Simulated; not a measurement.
A computed series for CuBiTeO: element substitutions

Start from CuBiTeO (space group P4/nmm, No. 129; a = 3.997 Å, c = 9.524 Å; a cell from a computed database, its experimental status unchecked).

Each row replaces one element on all its sites; cell and atoms are relaxed.

Level of theory: PBEsol/PAW, without spin-orbit coupling.

| variant | shortest interatomic distance | c/a ratio |
|---|---|---|
| base | 2.343 Å | 2.383 |
| Cu → Hg | 2.371 Å | 2.623 |
| Te → Sb | (withheld) | 2.644 |
| Te → Se | 2.321 Å | (withheld) |

**Question.** Complete the table.

**Answer.** 
- Te → Sb, shortest interatomic distance: 2.316 Å
- Te → Se, c/a ratio: 2.283

Stability against distortions was not tested. As relaxed here, HgBiTeO and CuBiSbO are hypothetical phases, not in the database extracts checked. For CuBiSeO in this form, whether it has been made was not checked. No Hubbard U is applied and the magnetic state is the run's own (CuBiTeO not spin-polarised; CuBiSbO not spin-polarised); other magnetic orders, which need larger cells, were not tried and can change the gap. All final runs are without spin polarisation. HgBiTeO has a high density of states at the Fermi level and may be magnetic at this level.
